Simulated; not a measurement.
## Hypothetical rock salt BeTe, element substitutions

Take BeTe in the rock salt structure (space group Fm-3m, No. 225; a = 5.302 Å; a hypothetical phase, not in the database extracts checked) as the base.

Each row replaces one element on all its sites; cell and atoms are relaxed.

Level of theory: plane-wave PAW DFT at the PBEsol level (unnamed code 420 eV), without spin-orbit coupling.

```tsv
case	shortest interatomic distance	density	band gap
base	2.651 Å	6.09 g/cm³	zero
Be → Cd	3.000 Å	?	zero
Be → Mg	?	4.90 g/cm³	0.45 eV
Te → Pd	2.286 Å	?	zero
```

### Question
What belongs in the blanks?

### Answer

- Be → Cd, density: 7.38 g/cm³
- Be → Mg, shortest interatomic distance: 2.953 Å
- Te → Pd, density: 8.03 g/cm³

With Te present, leaving out spin-orbit coupling can change the band edges. Whether these cells are dynamically stable was not tested. As relaxed here, BePd is a hypothetical phase, not in the database extracts checked. For MgTe in this form, whether it has been made was not checked. All final runs are without spin polarisation. This is not the structure that CdTe has at room temperature and ambient pressure. This is not the structure that MgTe has at room temperature and ambient pressure.
